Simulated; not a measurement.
Step 2 of the relaxation of Nb on the Zr site + O interstitial in tetragonal ZrO2, charge +1: positions (Å) and forces (eV/Å). Computed with PBE, PAW (plane waves to 420 eV). 2×2×2 shifted k-points, no spin polarisation. The relaxation began from the geometry relaxed at the charge before, with small random moves. Other starts of this defect can end lower.

```
97
Lattice="7.2421 7.2421 0.0000 -7.2421 7.2421 0.0000 0.0000 0.0000 10.5658" Properties=species:S:1:pos:R:3:forces:R:3 pbc="T T T"
Nb    -0.0110    -0.0056     0.3205    0.3479    0.1478    0.3533
Zr    -1.8700     2.0035     2.4846   -0.0794    0.0106    0.0577
Zr     1.6621     1.8952     2.8005    0.0535    0.0502   -0.0773
Zr    -0.1695     3.6721    -0.1869    0.0350    0.2551   -0.1252
O     -0.0113     1.9608     1.0744    0.0837   -0.1989   -0.0603
O     -0.2135     1.7892     3.7582   -0.0213   -0.0825    0.0380
O     -1.7948     3.8430     1.4673    0.0148    0.0770   -0.1404
O     -2.0393     3.5638     4.0793   -0.0581    0.0474    0.1444
O      2.2558     3.6357     1.9154    0.0973   -0.0350    0.0060
O      1.8165     3.1222     4.5610   -0.0187   -0.0572   -0.0470
O      0.4769     5.4197     0.7327   -0.0201    0.0415   -0.0516
O     -0.0057     4.9499     3.3838    0.0257    0.0238   -0.0097
Zr    -0.0601     0.1444     5.4015   -0.1674   -0.0844    0.1487
Zr    -1.8955     1.9076     7.8471   -0.0029    0.1447   -0.2152
Zr     1.6533     1.9033     8.0045    0.0960    0.1846   -0.0929
Zr    -0.1889     3.6651     5.1475   -0.0356    0.0537   -0.0180
O     -0.0052     1.9775     6.3761    0.0237    0.0412   -0.0332
O     -0.1252     2.1625     8.8807   -0.0893   -0.1413    0.1901
O     -1.7918     3.8265     6.7695   -0.0301   -0.0246   -0.0656
O     -2.1065     3.6068     9.4126    0.0105    0.1261    0.0637
O      2.2854     3.6453     7.1924    0.0216   -0.0314    0.0146
O      1.9007     3.2509     9.8242   -0.1997   -0.1108   -0.1108
O      0.4936     5.4017     6.0129    0.0321    0.0455    0.0517
O     -0.0077     5.0436     8.6665   -0.0899   -0.0560    0.0987
Zr    -3.7354     3.8575     0.1802   -0.0092   -0.2456    0.0163
Zr    -5.4926     5.5596     2.5708    0.3587    0.0244    0.1484
Zr    -2.0055     5.4951     2.8152    0.1732   -0.1044   -0.0145
Zr    -3.8604     7.3307    -0.1493    0.1801    0.0713    0.1922
O     -3.6225     5.7023     1.2445    0.0388   -0.0844    0.0583
O     -3.8468     5.3793     3.8987   -0.0431    0.0247   -0.0943
O     -5.4820     7.4453     1.4776   -0.1384    0.0035   -0.1563
O     -5.6613     7.2054     4.0876   -0.0668   -0.0409    0.0771
O     -1.3363     7.2253     1.9460   -0.0147   -0.0150   -0.0239
O     -1.7996     6.7529     4.5810   -0.1193   -0.0542   -0.0411
O     -3.1982     9.0503     0.7381   -0.0359    0.0070    0.0329
O     -3.6181     8.5386     3.3610   -0.0088    0.0295    0.0600
Zr    -3.6538     3.7556     5.4710    0.0137   -0.1138    0.0567
Zr    -5.4811     5.5793     7.7281   -0.0799   -0.0128   -0.0984
Zr    -2.0189     5.4729     8.1181    0.1180    0.0187   -0.1110
Zr    -3.8030     7.2819     5.1421    0.0428    0.1022    0.0593
O     -3.6127     5.6426     6.5102   -0.0333    0.0653    0.0188
O     -3.9339     5.4495     9.1649   -0.0631   -0.0146   -0.0163
O     -5.4397     7.4482     6.7143    0.0775   -0.0777    0.1361
O     -5.8664     7.2577     9.4346    0.1256    0.0599   -0.1058
O     -1.3625     7.2031     7.2166    0.0012    0.0007   -0.0443
O     -1.8677     6.7623     9.8715    0.0021   -0.0074    0.0895
O     -3.2136     9.0271     6.0278    0.0279    0.0247    0.0003
O     -3.6575     8.4799     8.6502   -0.0785   -0.0388   -0.0396
Zr     3.5446     3.8921     0.1766    0.0854   -0.4557   -0.2303
Zr     1.6921     5.6284     2.4904   -0.0019   -0.0131    0.1110
Zr     5.2095     5.4409     2.8317   -0.0166    0.1926    0.3186
Zr     3.3238     7.3752    -0.1490   -0.3131    0.2135    0.0870
O      3.6268     5.7561     1.2407    0.2741   -0.1183   -0.3164
O      3.3525     5.3991     3.8468   -0.0683   -0.0484    0.0871
O      1.7762     7.4974     1.4467   -0.0009    0.0325   -0.1361
O      1.5623     7.2327     4.0851   -0.0557    0.0453   -0.0470
O      6.0385     7.1338     1.9255    0.0045   -0.1911    0.1157
O      5.4316     6.7123     4.5860    0.1096    0.0415   -0.1574
O      3.9903     9.0644     0.8051    0.1994   -0.0344   -0.1541
O      3.6638     8.5389     3.3631   -0.0457   -0.0463   -0.0152
Zr     3.5219     3.8096     5.4272    0.0136    0.0024   -0.1425
Zr     1.7444     5.6404     7.7933   -0.1774   -0.0640   -0.0731
Zr     5.2879     5.3821     7.9638   -0.0961    0.0356   -0.1206
Zr     3.4180     7.3087     5.1355    0.1511    0.0226   -0.1005
O      3.6376     5.6743     6.4744    0.0146   -0.1358    0.0746
O      3.4906     5.5415     9.1158    0.0996    0.2588    0.2683
O      1.8088     7.4841     6.7353   -0.0391   -0.0031   -0.0004
O      1.5146     7.2452     9.3632    0.1255   -0.1484    0.0823
O      5.9730     7.1564     7.3003   -0.0032    0.0736    0.0456
O      5.4522     7.7789     9.9634   -0.0148   -1.4253    0.3446
O      4.1538     8.9795     6.0240   -0.0219    0.1209    0.0315
O      3.5201     8.6113     8.6519    0.1582   -0.0363   -0.1133
Zr    -0.1286     7.4017     0.1662   -0.0267   -0.0394   -0.0254
Zr    -1.8917     9.2290     2.4697   -0.0197   -0.1582    0.0419
Zr     1.6146     9.1135     2.8120    0.1482   -0.0564   -0.0233
Zr    -0.2498    10.8938    -0.2008    0.3341   -0.4554    0.2737
O     -0.0301     9.2891     1.1994    0.0236    0.0910   -0.0125
O     -0.2570     9.0369     3.8428    0.0859   -0.0220    0.0402
O     -1.8028    11.1035     1.4224   -0.0969    0.2401   -0.0431
O     -2.0672    10.8352     4.0688   -0.1169   -0.0398   -0.1693
O      2.3359    10.8232     1.9872   -0.0423    0.1698   -0.0071
O      1.8436    10.3252     4.6083   -0.1105   -0.0378   -0.1066
O      0.6631    12.5921     0.7445   -0.2256    0.0344   -0.1053
O      0.0065    12.1373     3.3655   -0.0213    0.0046   -0.0345
Zr    -0.0706     7.3919     5.4519   -0.0603   -0.0949    0.0609
Zr    -1.9251     9.1794     7.7629   -0.0173   -0.2260   -0.0320
Zr     1.5615     9.1463     8.0965    0.1943    0.0645    0.0415
Zr    -0.1785    10.8692     5.1197    0.0002    0.2455   -0.0276
O     -0.0302     9.2614     6.4987    0.0395   -0.0245    0.0232
O     -0.2916     9.0082     9.1532   -0.0704    0.1310    0.0060
O     -1.8218    11.0517     6.6505   -0.0228   -0.0275    0.2474
O     -2.1317    10.7497     9.3095   -0.0278    0.2151   -0.0209
O      2.3226    10.8409     7.2072   -0.0374   -0.1232    0.0173
O      1.8057    10.3368     9.8951   -0.1226    0.0188    0.0517
O      0.4669    12.6166     5.9976    0.0045    0.0345   -0.0456
O      0.1009    11.8851     8.5225   -0.2820    0.0200    0.0515
O     -1.1896    -1.2967    -0.6428   -0.4088    1.6659   -0.4822
```

The cell's energy here lies 1.15 eV above the relaxed end, reached after 16 steps.
